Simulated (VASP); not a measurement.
SnS2: energy against strain

SnS2 (1T layered, P-3m1, 23.188 Å³/atom and stress up to 0.17 GPa in the relaxed cell, c along z) under a strain ε along c (axis z), the other axes held. PBEsol in VASP (plane waves, PAW), 480 eV, 10×10×6 Γ-centred mesh, Gaussian smearing 0.05 eV; ions are relaxed, or left where forces stay under 0.02 eV/Å, within the symmetry of each cell.

Here s stands for strain and y for E less E0.

| strain (%) | E less E0 (meV/atom) |
|---|---|
| -3.00 | ? |
| -1.50 | 0.46 |
| -1.00 | 0.25 |
| -0.50 | 0.10 |
| 0.00 | 0.00 |
| 0.50 | -0.05 |
| 1.00 | -0.07 |
| 1.50 | -0.04 |

### Question
Fit y against s with a parabola, and predict the withheld value at s = -3.00.

### Answer
Least squares gives y = 0.000 - 0.1636·s + 0.0929·s². Residuals (row less fit): 0.006, -0.007, -0.005, 0.000, 0.009, 0.001, -0.004; standard error 0.007 (degrees of freedom: 4). Twice the quadratic coefficient over the volume, 2 × 0.0929 meV × 10⁴ × 0.1602 / 23.188 Å³, is the elastic constant C33 = 12.8 ± 0.4 GPa (± standard error of the fit, which holds the terms cut off). At the withheld row, y = 0.000 - 0.1636 × (-3.0) + 0.0929 × (-3.0)² = 1.327 meV/atom. The calculation gives 1.53 meV/atom, 0.203 meV/atom above the prediction (12.7 % of the range of y in the table). The row lies outside the fitted rows, so this is an extrapolation. From the scatter of the fitted rows alone, a prediction at this place has a standard error of 0.026 meV/atom, so the miss is 7.8 times that.

A polynomial of degree 3 through the 12 other runs of the series gives 1.51 there, so most of the miss is curvature that the fit leaves out. For SnS2: without a dispersion term in the relaxation, distances and binding between the weakly bound layers, chains or molecules are unreliable, and so is what depends on them. Rows are the converged runs of the series near zero and its far end, less any whose ions stayed unrelaxed beside relaxed ones; series whose fitted rows scatter by over a few per cent of the range, as at a crossing or softening among them, aren't shown in this form. Most that stay on the fit to the last digits aren't either.
